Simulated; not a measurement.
Structures of equal composition on the (000-1) surface of 4H silicon carbide (C plane on top): (√3x√3)R30° C adatom at H3; (√3x√3)R30° C adatom at T4. The slabs share one bottom face, and each structure is named by its start. These are constructed structures in small cells; real faces may alloy, dewet or reconstruct in larger ones, and not all known structures of the face are among them. Slabs of about 11 Å with all that they carry, Fermi-Dirac smearing of 0.025 eV. Bottom of the slabs: H caps. Relaxed from the named starts with such symmetry as they have, on meshes of like density; energies extrapolated to zero smearing; no spin-orbit coupling, no U. Spin-polarised runs, if any, are marked in brackets, and their order is one that fits the cell; the others ran without spin. Where a second, spin-polarised start was run, the lower counts.

Host crystal: 4H silicon carbide, with a band gap (PBE, scalar-relativistic without spin-orbit coupling).

Method: r2SCAN, at the PBE geometry (plane waves to 500 eV, PAW).

Q: Put the candidates in order of energy per 1x1 cell, lowest first, for r2SCAN, at the PBE geometry.

A: (√3x√3)R30° C adatom at T4 (0.000 eV (3 C–C bonds formed) [spin, 1.0 μB a cell], gap 1.36 eV on the mesh), (√3x√3)R30° C adatom at H3 (0.274 eV (3 C–C bonds formed) [spin start, no net moment], no gap over 0.04 eV on the mesh)
